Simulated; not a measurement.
# Cell volume against guest size in antipolar orthorhombic HfO2

Cells of 16 cation and 32 anion sites of HfO2, atoms and cell relaxed at PBE from the phase named, static lattice at 0 K. Metal guests replace cations. A vacancy empties an O site next to the guests. Where both kinds of O site were run, the lower is taken. These are ordered model cells; other placings weren't searched.

Plane-wave PAW runs of the program, PBE at 420 eV, without spin–orbit coupling or a Hubbard term. No spin polarisation.

Radii are Shannon's six-fold crystal radii of the formal state, as pymatgen tabulates them.

This series is shown because its other rows lie near a line; not every series does.

```json
[
 {"cell": "with one Mg and one O vacancy", "radius (Å)": "0.86", "cell volume (Å³)": "544.6"},
 {"cell": "with one Zn and one O vacancy", "radius (Å)": "0.88", "cell volume (Å³)": "546.2"},
 {"cell": "with one Ca and one O vacancy", "radius (Å)": "1.14", "cell volume (Å³)": "?"},
 {"cell": "with one Sr and one O vacancy", "radius (Å)": "1.32", "cell volume (Å³)": "557.0"},
 {"cell": "with one Ba and one O vacancy", "radius (Å)": "1.49", "cell volume (Å³)": "560.9"}
]
```

**Question.** Fit a straight line to the 4 rows with values and predict the withheld one.

**Answer.** The means are 1.138 Å and 552.18 Å³; Σ(x − x̄)(y − ȳ) = 7.597 and Σ(x − x̄)² = 0.3009, so the slope is 25.25 Å³ per Å, and the rows scatter about the line by 0.41 Å³ (root mean square). At 1.14 the line gives 552.18 + (25.25) × (0.002) = 552.2 Å³. The run itself gave 553.7 Å³, +1.5 Å³ from the line.
